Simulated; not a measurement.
The reference is TiC in the rock salt structure (space group Fm-3m, No. 225; a = 4.3327 Å; relaxed with 0.1 eV smearing). Axes: x, y, z lie along the cube axes.

(Cell as relaxed with PBE.)

Levels (PAW, earlier PAW set): PBE (420 eV, spin-orbit coupling left out); r2SCAN (500 eV, no SOC).

Each level relaxes its own structure.

```tsv
base	PBE	r2SCAN
volume per atom	10.17 Å³	10.14 Å³
lattice parameter a	4.333 Å	4.329 Å
band gap	zero	zero
```

Now apply this change: uniaxial strain ε_yy = −5.97 %, all other strain components held at zero, atoms relaxed at fixed cell.

| quantity | PBE | r2SCAN |
|---|---|---|
| energy relative to the base (free energy F) | +72 meV/atom | (withheld) |
| stress (xx, yy, zz, yz, xz, xy; compression positive) | (8.0, 42.5, 8.0, 0.0, 0.0, 0.0) GPa | (withheld) |
| shortest interatomic distance | 2.037 Å | (withheld) |
| band gap | zero | (withheld) |

Given the PBE results, estimate those of r2SCAN.


- energy relative to the base (free energy F), r2SCAN: +75 meV/atom
- stress (xx, yy, zz, yz, xz, xy; compression positive), r2SCAN: (8.5, 44.0, 8.5, 0.0, 0.0, 0.0) GPa
- shortest interatomic distance, r2SCAN: 2.035 Å
- band gap, r2SCAN: zero

PBE's energy relative to the base lies 2.4 meV/atom below r2SCAN's; the two agree on the band gap. Neither level is exact; r2SCAN is the comparison here, not a measurement.

No phonon test of stability was made. All final runs are without spin polarisation.
